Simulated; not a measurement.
N on the O site (N_O) in HfSiO4 (I4_1/amd) (start: the O site; 96-site cell, 2×2×2 shifted sampling). Method: PBE, PAW (plane waves to 420 eV). Total energies of the localised charge states, counted from that of charge +1, and their image corrections (point charge with alignment); the host's valence-band maximum lies at 9.628 eV on the cells' energy zero and its gap is 5.31 eV.

```csv
charge,moment (μB),E − E(first) (eV),correction (eV)
+1,2.0,0.000,0.130
0,1.0,10.053,0.000
−1,not spin-polarised,20.876,0.133
```

Q: Derive the transition levels above the valence-band maximum and say which of them are thermodynamic.

A: A level is the Fermi energy at which two charges have equal formation energy: ε(q/q′) = [E(q′) + corr(q′) − E(q) − corr(q)] / (q − q′) − E_VBM.
ε(+1/0) = [(10.053 + 0.000) − (0.000 + 0.130)] / 1 − 9.628 = 0.29 eV
ε(0/−1) = [(20.876 + 0.133) − (10.053 + 0.000)] / 1 − 9.628 = 1.33 eV
Thermodynamic levels at least 0.1 eV inside the gap: (+1/0) at 0.29 eV; (0/−1) at 1.33 eV. They hold to tenths of an eV in this cell. Charges with a result: +1, 0, −1. Others weren't obtained, and one of them could lie lower, also by skipping a charge. Flagged in the runs: a host whose relaxation on this sampling wasn't shown to rest.
